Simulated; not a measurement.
Time series of an NVE run of AlN (zinc blende; a metastable form), cell Al32N32, started from the crystal [in the run: it stayed crystalline; density 3.03 g/cm³, volume +7 % from the start crystal's]. Method: PBE (plane waves, PAW). Free energies are counted from the first row's. On the run's last frame a denser k-mesh moved the forces by 0.031 eV/Å rms, the static pressure by 0.24 GPa and the free energy by -15 meV/atom, which is about how far such values are converged.

```csv
t (fs),F − F0 (eV),E_kin (eV),P (GPa),gap at the supercell's Γ (eV)
0.0,0.000,21.794,-0.06,2.09
44.0,1.211,20.586,-0.50,1.67
88.0,-1.231,23.024,-0.97,1.84
132.0,2.761,19.036,0.78,2.25
176.0,-0.820,22.621,0.48,2.41
220.0,4.523,17.291,0.40,2.01
264.0,2.496,19.313,-0.24,2.03
308.0,2.578,19.222,0.05,2.08
352.0,3.192,18.618,0.89,1.70
396.0,0.586,21.215,-1.07,2.05
440.0,0.997,20.807,0.88,2.03
484.0,5.221,16.591,1.26,1.96
528.0,2.139,19.664,-1.09,1.95
572.0,2.241,19.564,-0.45,1.92
616.0,-0.158,21.952,-1.18,2.05
660.0,0.147,21.650,0.00,1.39
704.0,1.688,20.114,-1.43,1.89
748.0,0.857,20.945,-0.36,2.04
792.0,2.913,18.887,-0.33,1.71
836.0,1.627,20.176,0.32,2.12
880.0,4.207,17.602,1.17,1.98
924.0,0.926,20.873,0.53,2.09
968.0,1.578,20.223,1.00,1.95
1012.0,2.584,19.218,0.05,2.29
1056.0,1.135,20.666,1.52,2.14
1100.0,3.051,18.749,-0.32,2.15
1144.0,1.188,20.614,0.62,2.16
1188.0,4.653,17.157,1.08,1.54
1232.0,1.073,20.728,-0.23,1.87
1276.0,1.196,20.604,1.04,2.33
1320.0,-1.290,23.087,0.41,2.25
1364.0,4.448,17.370,1.10,1.95
1408.0,1.244,20.559,0.22,1.79
1452.0,0.746,21.046,-0.04,2.03
1496.0,2.895,18.911,0.33,2.09
1540.0,1.906,19.888,0.36,2.05
1584.0,0.926,20.867,0.92,1.99
1628.0,1.967,19.838,-0.18,1.77
1672.0,1.096,20.695,0.41,1.93
1716.0,2.392,19.412,1.70,1.41
1760.0,-0.457,22.248,0.06,1.51
1804.0,3.291,18.513,1.37,2.14
1848.0,0.046,21.746,-0.47,1.98
1892.0,2.533,19.267,0.16,1.50
1936.0,1.565,20.238,-1.72,2.06
1980.0,2.886,18.920,-0.04,1.26
2024.0,2.637,19.165,-1.19,1.79
2068.0,-1.027,22.826,-0.56,2.12
2112.0,3.097,18.701,-1.39,1.76
2156.0,1.380,20.425,-0.41,2.00
2200.0,1.746,20.053,-2.15,2.01
2244.0,4.765,17.045,-0.41,1.76
```

Question: Estimate the mean temperature and pressure of the run and judge its energy conservation.

Answer: With 3N − 3 = 189 degrees of freedom, T = 2⟨E_kin⟩/((3N − 3)k_B) = 2425 ± 4 K over all steps; mean pressure 0.06 ± 0.15 GPa; F + E_kin drifts by -0.01 meV/atom per ps, negligible against the kinetic energy. The gap at the supercell's Γ point averages 1.92 eV.
